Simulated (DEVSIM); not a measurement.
Structure: TaN/ZrO2/p-Si capacitor, at 400 K.

```csv
layer (left to right),material,thickness (nm),Na (cm⁻³)
1,ZrO2,2.20,-
2,Si,2300,6.5e16
```

Metal gate on the left, work function 4.4 eV. Fixed charge at the semiconductor interface 0 cm⁻² (in units of +e); no interface traps.

This is a model device: material constants are rounded textbook-type values typed into the input, and sizes, dopings and lifetimes were drawn at random. Values at 300 K; Nc and Nv go as T^1.5, mobilities as T to minus their exponent, the gap by Varshni's rule with the affinity fixed.

| parameter | ZrO2 | Si |
|---|---|---|
| gap (eV) | 5.7 | 1.124 |
| affinity (eV) | 2.6 | 4.05 |
| permittivity | 25 | 11.7 |
| Nc (cm⁻³) | - | 2.86e19 |
| Nv (cm⁻³) | - | 3.1e19 |
| Varshni α (eV/K) | - | 0.000473 |
| Varshni β (K) | - | 636 |

Model (solved in DEVSIM): 1D Poisson equation in equilibrium, Boltzmann statistics, complete ionisation; no quantum confinement or tunnelling. Metal contacts follow the ideal Schottky-Mott rule: no Fermi-level pinning, no interface dipoles.

**Question.** Tabulate band edges, carrier densities and field at -0.1 V on the gate.

**Answer.** Energies count from the Fermi level of the right contact; mesh points crowd at the junctions.

| x (μm) | Ec (eV) | Ev (eV) | n (cm⁻³) | p (cm⁻³) | field (V/cm) |
|---|---|---|---|---|---|
| 0.000 | 1.900 | -3.800 | < 1e2 | < 1e2 | 41000 |
| 0.0007766 | 1.903 | -3.797 | < 1e2 | < 1e2 | 41000 |
| 0.001548 | 1.906 | -3.794 | < 1e2 | < 1e2 | 41000 |
| 0.002324 | 0.460 | -0.636 | 7.0e13 | 4.6e11 | 87000 |
| 0.004246 | 0.477 | -0.620 | 4.4e13 | 7.4e11 | 85000 |
| 0.007353 | 0.502 | -0.594 | 2.1e13 | 1.6e12 | 82000 |
| 0.01347 | 0.551 | -0.546 | 5.1e12 | 6.3e12 | 76000 |
| 0.03206 | 0.674 | -0.423 | 1.4e11 | 2.2e14 | 57000 |
| 0.06420 | 0.806 | -0.290 | 3.1e9 | 1.0e16 | 26000 |
| 0.1254 | 0.866 | -0.231 | 5.4e8 | 5.9e16 | 1700 |
| 0.2458 | 0.869 | -0.227 | 5.0e8 | 6.5e16 | ≈ 0 |
| 0.6119 | 0.869 | -0.227 | 5.0e8 | 6.5e16 | ≈ 0 |
| 1.190 | 0.869 | -0.227 | 5.0e8 | 6.5e16 | ≈ 0 |
| 1.757 | 0.869 | -0.227 | 5.0e8 | 6.5e16 | ≈ 0 |
| 2.084 | 0.869 | -0.227 | 5.0e8 | 6.5e16 | ≈ 0 |
| 2.192 | 0.869 | -0.227 | 5.0e8 | 6.5e16 | ≈ 0 |
| 2.247 | 0.869 | -0.227 | 5.0e8 | 6.5e16 | ≈ 0 |
| 2.275 | 0.869 | -0.227 | 5.0e8 | 6.5e16 | ≈ 0 |
| 2.292 | 0.869 | -0.227 | 5.0e8 | 6.5e16 | ≈ 0 |
| 2.298 | 0.869 | -0.227 | 5.0e8 | 6.5e16 | ≈ 0 |
| 2.300 | 0.869 | -0.227 | 5.0e8 | 6.5e16 | ≈ 0 |
| 2.302 | 0.869 | -0.227 | 5.0e8 | 6.5e16 | ≈ 0 |
